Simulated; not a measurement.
Element substitutions in KCrO2

The parent structure is KCrO₂ (space group P6_3/mmc, No. 194; ferromagnetic; a cell from a computed database, its experimental status unchecked).

```yaml
crystal:
  lattice:
    - [3.04995, 0.00000, 0.00000]
    - [-1.52498, 2.64133, 0.00000]
    - [0.00000, 0.00000, 11.69955]
  atoms:
    - { symbol: K, position: [0.33333, 0.66667, 0.25000] }
    - { symbol: K, position: [0.66667, 0.33333, 0.75000] }
    - { symbol: Cr, position: [0.00000, 0.00000, 0.50000] }
    - { symbol: Cr, position: [0.00000, 0.00000, 0.00000] }
    - { symbol: O, position: [0.33333, 0.66667, 0.91521] }
    - { symbol: O, position: [0.66667, 0.33333, 0.08479] }
    - { symbol: O, position: [0.66667, 0.33333, 0.41521] }
    - { symbol: O, position: [0.33333, 0.66667, 0.58479] }
```

Each row replaces one element on all its sites; cell and atoms are relaxed.

The values are results of PBEsol, PAW, 420 eV (no SOC), earlier PAW set, not measurements.

| change | lattice parameter a | band gap |
|---|---|---|
| base | 5.764 bohr | 1.04 eV |
| K → Na | 5.629 bohr | 1.11 eV |
| Cr → Mo | 5.498 bohr | ? |
| O → Te | ? | ? |

Question: Complete the table.

Answer: 
- Cr → Mo, band gap: zero
- O → Te, lattice parameter a: 7.696 bohr
- O → Te, band gap: 0.43 eV

Spin-orbit coupling, missing from the scalar runs, can matter with Te. Stability against distortions was not tested. As relaxed here, NaCrO2, KMoO2 and KCrTe2 are hypothetical phases, not in the database extracts checked. Starting moments died away, wholly or in part, for O → Te; another magnetic solution may exist. No Hubbard U is applied and the magnetic state is the run's own (NaCrO2 ferromagnetic; KCrO2 ferromagnetic); other magnetic orders, which need larger cells, were not tried and can change the gap. A gap here joins edges of opposite spin (a spin-flip gap). Spin-polarised in the final run: NaCrO2, base and KCrTe2; the other runs are not.
